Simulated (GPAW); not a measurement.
## Worked example: self-consistent single point of a (111) slab of W (cut from a parent of space group no. 229; 6 atoms in the cell) in GPAW

Method: PBE, GPAW PAW datasets PBE (gpaw-data 1.0.1) (plane waves; GPAW 25.7.0).

Input as run:

```python
from ase import Atoms
from gpaw import GPAW, PW

atoms = Atoms(['W', 'W', 'W', 'W', 'W', 'W'],
              cell=[[4.416257, 0.000000, 0.000000],
                    [2.208129, 3.824591, 0.000000],
                    [0.000000, 0.000000, 18.576000]],
              scaled_positions=[[0.750000, 0.750000, 0.426098],
                                [0.416667, 0.416667, 0.376830],
                                [0.416667, 0.416667, 0.524634],
                                [0.083333, 0.083333, 0.475366],
                                [0.083333, 0.083333, 0.623170],
                                [0.750000, 0.750000, 0.573902]],
              pbc=(True, True, False))

calc = GPAW(mode=PW(550),
            xc='PBE',
            kpts=(5, 5, 1),
            occupations={'name': 'methfessel-paxton', 'width': 0.2, 'order': 1},
            nbands=-14,
            convergence={'density': 1e-05},
            symmetry={'symmorphic': False, 'tolerance': 0.0005},
            poissonsolver={'dipolelayer': 'xy'},
            maxiter=150,
            txt='-')

atoms.calc = calc

energy = atoms.get_potential_energy()
print('Energy (eV):', round(energy, 6))
forces = atoms.get_forces()
print('Forces (eV/Ang):')
print(forces.round(5))
```

The program printed (abridged):

```
Input parameters:
  convergence: {density: 1e-05}
  kpts: [5 5 1]
  maxiter: 150
  mode: {ecut: 550.0,
         name: pw}
  nbands: -14
  occupations: {name: methfessel-paxton,
                order: 1,
                width: 0.2}
  poissonsolver: {dipolelayer: xy}
  symmetry: {symmorphic: False,
             tolerance: 0.0005}
  xc: PBE

species:
  W:
    name: Tungsten
    Z: 74.0
    valence: 14
    core: 60
    charge: 0.0
    file: W.PBE.gz

    # Using partial waves for W as LCAO basis

Reference energy: -2632630.029930  # eV

Spin-paired calculation

Convergence criteria:
 Maximum [total energy] change in last 3 cyles: 0.0005 eV / valence electron
 Maximum integral of absolute [dens]ity change: 1e-05 electrons / valence electron
 Maximum integral of absolute [eigenst]ate change: 4e-08 eV^2 / valence electron
 Maximum number of scf [iter]ations: 150

Symmetries present (total): 12
Symmetries with fractional translations: 10
25 k-points: 5 x 5 x 1 Monkhorst-Pack grid
5 k-points in the irreducible part of the Brillouin zone
       k-points in crystal coordinates                weights
   0:     0.00000000    0.00000000    0.00000000          1/25
   1:     0.20000000    0.20000000    0.00000000          6/25
   2:     0.40000000   -0.20000000    0.00000000          6/25
   3:     0.40000000    0.20000000    0.00000000          6/25
   4:     0.40000000    0.40000000    0.00000000          6/25

Wave functions: Plane wave expansion
  Cutoff energy: 550.000 eV
  Number of coefficients (min, max): 9156, 9257
  Pulay-stress correction: 0.000000 eV/Ang^3 (de/decut=0.000000)

Occupation numbers: Methfessel-Paxton:
  width: 0.2000  # eV
  order: 1

Eigensolver

Densities:
  Coarse grid: 24*24*105 grid
  Fine grid: 48*48*210 grid
  Total Charge: 0.000000

Density mixing:
  Method: separate
  Backend: pulay
  Linear mixing parameter: 0.05
  old densities: 5
  Damping of long wavelength oscillations: 50

Hamiltonian:
  XC and Coulomb potentials evaluated on a 48*48*210 grid
  External potential:
    NoExternalPotential

XC parameters: PBE with 2 nearest neighbor stencil

Number of atoms: 6
Number of atomic orbitals: 78
Number of bands in calculation: 56
Number of valence electrons: 84
Bands to converge: occupied

Density initialized from atomic densities
  56 bands from LCAO basis set

Atomic positions and initial magnetic moments

Positions:
   0 W      4.968290    2.868443    7.915196    ( 0.0000,  0.0000,  0.0000)
   1 W      2.760163    1.593581    6.999994    ( 0.0000,  0.0000,  0.0000)
   2 W      2.760163    1.593581    9.745601    ( 0.0000,  0.0000,  0.0000)
   3 W      0.552030    0.318715    8.830399    ( 0.0000,  0.0000,  0.0000)
   4 W      0.552030    0.318715   11.576006    ( 0.0000,  0.0000,  0.0000)
   5 W      4.968290    2.868443   10.660804    ( 0.0000,  0.0000,  0.0000)

Unit cell:
           periodic     x           y           z      points  spacing
  1. axis:    yes    4.416257    0.000000    0.000000    24     0.1594
  2. axis:    yes    2.208129    3.824591    0.000000    24     0.1594
  3. axis:    no     0.000000    0.000000   18.576000   105     0.1769

  Lengths:   4.416257   4.416257  18.576000
  Angles:   90.000000  90.000000  59.999996

Effective grid spacing dv^(1/3) = 0.1731

     iter     time        total  log10-change:
                         energy   eigst   dens
iter:   1 --:--:--   -64.818394
iter:   2 --:--:--   -63.130380   -0.88  -1.12
iter:   3 --:--:--   -62.096309   -1.10  -1.19
iter:   4 --:--:--   -61.274126   -1.24  -1.28
iter:   5 --:--:--   -61.260741   -1.20  -1.47
iter:   6 --:--:--   -61.175686   -2.16  -1.67
iter:   7 --:--:--   -60.983437   -1.53  -1.72
iter:   8 --:--:--   -60.983066   -2.70  -2.19
iter:   9 --:--:--   -60.960725c  -2.62  -2.25
iter:  10 --:--:--   -60.953466c  -3.05  -2.36
iter:  11 --:--:--   -60.948457c  -3.35  -2.69
iter:  12 --:--:--   -60.948100c  -4.05  -3.02
iter:  13 --:--:--   -60.947807c  -4.39  -3.07
iter:  14 --:--:--   -60.947636c  -4.36  -3.23
   [... 5 lines left out ...]
iter:  20 --:--:--   -60.947549c  -6.09  -3.86
iter:  21 --:--:--   -60.947554c  -5.95  -3.98
iter:  22 --:--:--   -60.947550c  -6.40  -4.07
iter:  23 --:--:--   -60.947549c  -6.71  -4.54
iter:  24 --:--:--   -60.947548c  -7.36  -4.71
iter:  25 --:--:--   -60.947546c  -7.58c -4.81
iter:  26 --:--:--   -60.947546c  -7.88c -5.05c

Converged after 26 iterations.

Dipole moment: (-12.677473, -7.319343, -0.000000) |e|*Ang

Energy contributions relative to reference atoms: (reference = -2632630.029930)

Kinetic:         -7.564076
Potential:       -5.080789
External:        +0.000000
XC:             -48.109927
Entropy (-ST):   -0.020631
Local:           -0.179000
SIC:             +0.000000
--------------------------
Free energy:    -60.954424
Extrapolated:   -60.947546

Dipole-layer corrected work functions: 3.957191, 3.957191 eV

Showing only first 2 kpts
 Kpt  Band  Eigenvalues  Occupancy
  0    40      0.54383    2.00000
  0    41      1.22860    2.00723
  0    42      1.41833    2.07015
  0    43      3.33497   -0.00000

  1    40      1.03323    2.00006
  1    41      1.40525    2.06733
  1    42      1.80448    0.11423
  1    43      2.76630   -0.00000

Fermi level: 1.67363

No gap
No difference between direct/indirect transitions
Energy (eV): -60.947546

Forces in eV/Ang:
  0 W    -0.00000    0.00000    0.35409
  1 W     0.00000    0.00000    1.77278
  2 W    -0.00000   -0.00000    0.64710
  3 W    -0.00000    0.00000   -0.64710
  4 W    -0.00000    0.00000   -1.77278
  5 W     0.00000   -0.00000   -0.35409
```

The run converged in 26 iterations.

The starting cell comes from a database of computed structures (which also holds hypothetical and non-ambient phases and stackings), without a prior relaxation at this level. The slab is cut from that crystal, and its faces are unrelaxed. Its lattice was rescaled in the plane by a random factor within 2.5 % of one. Spin-orbit coupling is off. Spin polarisation is off. Forces in this geometry exceed 1 eV/Å.

Cost on one core of a shared machine: roughly 2 min.
